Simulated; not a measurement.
Start of a relaxation of (GaN)4/(InN)2 wurtzite (10-10) superlattice on InN:

```
CELL_PARAMETERS angstrom
      3.58020     0.00000     0.00000
      0.00000     5.78890     0.00000
      0.00000     0.00000    16.50965
ATOMIC_POSITIONS crystal
  Ga 0.00000 0.00000 0.00000
  N  0.00000 0.37600 0.00000
  Ga 0.50000 0.50000 0.05203
  N  0.50000 0.87600 0.05203
  Ga 0.50000 0.00000 0.15610
  N  0.50000 0.37600 0.15610
  Ga 0.00000 0.50000 0.20813
  N  0.00000 0.87600 0.20813
  Ga 0.00000 0.00000 0.31220
  N  0.00000 0.37600 0.31220
  Ga 0.50000 0.50000 0.36423
  N  0.50000 0.87600 0.36423
  Ga 0.50000 0.00000 0.46830
  N  0.50000 0.37600 0.46830
  Ga 0.00000 0.50000 0.52033
  N  0.00000 0.87600 0.52033
  In 0.00000 0.00000 0.63497
  N  0.00000 0.37600 0.63497
  In 0.50000 0.50000 0.69757
  N  0.50000 0.87600 0.69757
  In 0.50000 0.00000 0.82277
  N  0.50000 0.37600 0.82277
  In 0.00000 0.50000 0.88537
  N  0.00000 0.87600 0.88537
```

Computed with PBE (plane waves to 420 eV, PAW). No spin–orbit coupling. Its k-point mesh 9×6×2, Fermi–Dirac width 0.01 eV.

Held fixed: cell quantities a, b, angles; free forces relaxed under 0.02 eV/Å.

Q: What does it relax into, and how much energy is released?

A: The energy falls by 0.967 eV, and the end has space group Pmc2_1, which the start had and the run cannot lower.

```
CELL_PARAMETERS angstrom
      3.58020     0.00000     0.00000
      0.00000     5.78890     0.00000
      0.00000     0.00000    16.75538
ATOMIC_POSITIONS crystal
  Ga 0.00000 0.00048 0.99693
  N  0.00000 0.36428 0.00346
  Ga 0.50000 0.49322 0.05031
  N  0.50000 0.86753 0.04424
  Ga 0.50000 0.99053 0.15474
  N  0.50000 0.36709 0.15991
  Ga 0.00000 0.49080 0.20754
  N  0.00000 0.86669 0.20276
  Ga 0.00000 0.99080 0.31280
  N  0.00000 0.36669 0.31758
  Ga 0.50000 0.49053 0.36559
  N  0.50000 0.86709 0.36042
  Ga 0.50000 0.99322 0.47003
  N  0.50000 0.36753 0.47609
  Ga 0.00000 0.50048 0.52340
  N  0.00000 0.86428 0.51687
  In 0.00000 0.01213 0.63812
  N  0.00000 0.39446 0.63468
  In 0.50000 0.51471 0.69670
  N  0.50000 0.89409 0.70041
  In 0.50000 0.01471 0.82363
  N  0.50000 0.39409 0.81992
  In 0.00000 0.51213 0.88221
  N  0.00000 0.89446 0.88565
```
